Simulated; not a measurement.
Given:

Host crystal: rock-salt TiC, a metal or without a clear band gap (PBE).

End structure of H on the 1x1 (100) surface of rock-salt TiC (cut with top plane C + Ti), one in a 2x2 cell, started at the site 'bridge C-Ti (span 2.2 Å)':

```xyz
33
Lattice="6.1278 0.0000 0.0000 0.0000 6.1278 0.0000 0.0000 0.0000 25.5000" Properties=species:S:1:pos:R:3 pbc="T T T"
C      0.0000     0.0000     9.4610
C      0.0000     3.0639     9.4610
C      3.0639     0.0000     9.4610
C      3.0639     3.0639     9.4610
Ti     1.5320     1.5320     9.5815
Ti     1.5320     4.5959     9.5815
Ti     4.5959     1.5320     9.5815
Ti     4.5959     4.5959     9.5815
C      1.5320     1.5320    11.6665
C      1.5320     4.5959    11.6665
C      4.5959     1.5320    11.6665
C      4.5959     4.5959    11.6665
Ti     0.0000     0.0000    11.6842
Ti     0.0000     3.0639    11.6842
Ti     3.0639     0.0000    11.6842
Ti     3.0639     3.0639    11.6842
C      0.0023     0.0023    13.8420
C      0.0027     3.0623    13.8427
C      3.0623     0.0027    13.8427
C      3.0619     3.0619    13.8435
Ti     1.5312     1.5312    13.8186
Ti     1.5327     4.5959    13.8120
Ti     4.5959     1.5327    13.8120
Ti     4.5962     4.5962    13.7935
C      1.5362     1.5362    16.0950
C      1.5338     4.5977    16.0337
C      4.5977     1.5338    16.0337
C      4.5988     4.5988    16.0343
Ti    -0.0232    -0.0232    15.9020
Ti    -0.0230     3.0903    15.9031
Ti     3.0903    -0.0230    15.9031
Ti     3.0901     3.0901    15.9044
H      1.4732     1.4732    17.2168
```

Set-up: 33 atoms, 6.6 Å thick at the start under the adsorbate (thin: gaps and levels are the slab's own); mesh 5x5x1; 0.1 eV smearing; dipole correction on; single point; on the structure that PBE left under its start's symmetry; no spin, no spin-orbit, no U, no dispersion correction. At the end it is bonded to C. In PBE it is, or lies within 0.03 eV of, the lowest of the starts that converged; the order may differ at this level.

A negative adsorption energy means that the adsorbate is more stable on the surface than in its reference.

Problem. What change of the work function does r2SCAN, at the PBE geometry give?

Solution. -0.73 eV

Problem. Give the change of the step from the bottom to the top vacuum level, against the clean slab at the level r2SCAN, at the PBE geometry.

Solution. -0.71 eV

Problem. What work function of the top face does r2SCAN, at the PBE geometry give?

Solution. 3.79 eV

Problem. What adsorption energy against ½ H2(g) at the same level does r2SCAN, at the PBE geometry give?

Solution. -508 meV
